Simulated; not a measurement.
ZnSiP2, response to strain

Base system: ZnSiP2 in the chalcopyrite structure (space group I-42d, No. 122; a = 5.3531 Å, c = 10.4452 Å). Axes: x, y, z lie along a, b, c of the conventional cell.

Strains are applied to the cell and any free atomic positions relax; under biaxial strain the out-of-plane vector relaxes too.

The values are results of PBEsol (PAW; 420 eV plane waves; scalar-relativistic without spin-orbit coupling), not measurements.

Notes on the quantities. energy relative to the base: free energy F.

```json
[
 {"biaxial strain, plane normal [001], relaxed out of plane (%)": "-3", "energy relative to the base (meV/atom)": "16.1"},
 {"biaxial strain, plane normal [001], relaxed out of plane (%)": "-2.25", "energy relative to the base (meV/atom)": "8.9"},
 {"biaxial strain, plane normal [001], relaxed out of plane (%)": "-1.5", "energy relative to the base (meV/atom)": "?"},
 {"biaxial strain, plane normal [001], relaxed out of plane (%)": "-0.75", "energy relative to the base (meV/atom)": "1.0"},
 {"biaxial strain, plane normal [001], relaxed out of plane (%)": "0", "energy relative to the base (meV/atom)": "0.0"}
]
```

Question: Fit ΔE = Aε² + Bε³ (ε in %) to the rows shown and predict the withheld row.

Answer: Least squares on the printed values gives A = 1.68 and B = -0.037 meV/atom (largest residual 0.0 meV/atom); this predicts 3.9 meV/atom, and the run gives 3.9 meV/atom, in agreement.

No phonon test of stability was made.
